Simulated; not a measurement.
The reference is Bi2Se3 in the Bi2Te3 type structure (space group R-3m, No. 166; a = 4.0815 Å, c = 27.6641 Å (hexagonal axes)).

Computed with PBEsol-D3(BJ) (PAW, without spin-orbit coupling), earlier PAW set.

For the base:

```
Item                Value
---------------  --------
Band gap             zero
Volume per atom  26.61 Å³
```

Now apply this change: the layers are restacked (two layers a cell, second turned by 180° and not shifted, start P6_3/mmc; a/√3 is a third of the long diagonal of a hexagonal layer's cell, and shifts in brackets are in units of the in-plane vectors) and relaxed.

Starting cell:

```yaml
crystal:
  lattice:
    - [-2.04075, -3.53469, 0.00000]
    - [-2.04075, 3.53469, 0.00000]
    - [0.00000, 0.00000, -18.44270]
  atoms:
    - { symbol: Se, position: [0.33333, 0.66667, 0.00000] }
    - { symbol: Bi, position: [0.66667, 0.33333, 0.91451] }
    - { symbol: Se, position: [0.00000, 0.00000, 0.81172] }
    - { symbol: Bi, position: [0.33333, 0.66667, 0.70893] }
    - { symbol: Se, position: [0.66667, 0.33333, 0.62344] }
    - { symbol: Se, position: [0.66667, 0.33333, 0.50000] }
    - { symbol: Bi, position: [0.33333, 0.66667, 0.41451] }
    - { symbol: Se, position: [0.00000, 0.00000, 0.31172] }
    - { symbol: Bi, position: [0.66667, 0.33333, 0.20893] }
    - { symbol: Se, position: [0.33333, 0.66667, 0.12344] }
```

Problem. How does this affect the energy relative to the base?

Solution. The energy grows by 0.05 eV/atom (to 0.01 eV only: unlike meshes or grids).

Problem. How does this affect the gap character?

Solution. The gap character (in this cell's own zone, which can be folded) amounts to indirect, Γ–M (29 % along) → Γ.

Problem. Estimate the effect on the band gap.

Solution. The band gap changes from zero to 0.41 eV.

Problem. Predict the new volume per atom.

Solution. The volume per atom rises by 2.69 Å³, from 26.61 Å³ to 29.30 Å³.

Spin-orbit coupling, missing from the scalar runs, can matter with Bi. Stability against distortions was not tested. The final runs are not spin-polarised. Gaps under 0.05 eV, about the width of the smearing, are given as zero. A zero or small gap of Bi2Se3 can be the functional's error rather than a property of the material. k-point labels follow each cell's own Brillouin zone.
